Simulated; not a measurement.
**MnTlF3 (space group Pm-3m, No. 221, within 0.01 Å; ferromagnetic; a cell from a computed database, its experimental status unchecked)**

```cif
data_F3MnTl
_chemical_formula_sum 'Mn1 Tl1 F3'
_space_group_name_H-M_alt 'P 1'
_space_group_IT_number 1
_cell_length_a 4.24806
_cell_length_b 4.24806
_cell_length_c 4.24806
_cell_angle_alpha 89.999
_cell_angle_beta 89.999
_cell_angle_gamma 89.999
loop_
_space_group_symop_operation_xyz
  'x, y, z'
loop_
_atom_site_label
_atom_site_type_symbol
_atom_site_fract_x
_atom_site_fract_y
_atom_site_fract_z
_atom_site_occupancy
Mn1 Mn 0.51209 0.51209 0.51209 1
Tl1 Tl 0.01184 0.01184 0.01184 1
F1 F 0.51227 0.01214 0.51227 1
F2 F 0.01214 0.51227 0.51227 1
F3 F 0.51227 0.51227 0.01214 1
```

The values are results of plane-wave PAW DFT at the PBEsol+U (U_eff on d states: Mn 3.90 eV) level (unnamed code 420 eV), no SOC, not measurements. k-mesh 8×8×8 (Γ-centred); smearing 0.05 eV (Fermi–Dirac).

```json
{
  "volume_per_atom": "15.33 Å³",
  "density": "6.85 g/cm³",
  "band_gap": "2.32 eV, indirect, (0.25, −0.5, −0.5) on the M–R line → X (0.5, 0, 0)",
  "Electron mass (principal values)": "0.26, 0.66, 0.66 mₑ",
  "magnetic_state": "ferromagnetic",
  "total_energy": "-3513.413 eV/atom (σ→0; compares only within this code and set-up)"
}
```

The magnetic state is the one reached from the starting moments; the real material's order can differ, and small cells can't hold many antiferromagnetic ones. With Tl present, leaving out spin-orbit coupling can change the band edges. Effective masses come from finite differences of ±0.01 Å⁻¹. No phonon test of stability was made. The base started in Cm and relaxed to Pm-3m (within 0.01 Å) at this level. A gap here joins edges of opposite spin (a spin-flip gap). The U values are a database's picks, fitted on other projectors than the ortho-atomic ones used here.
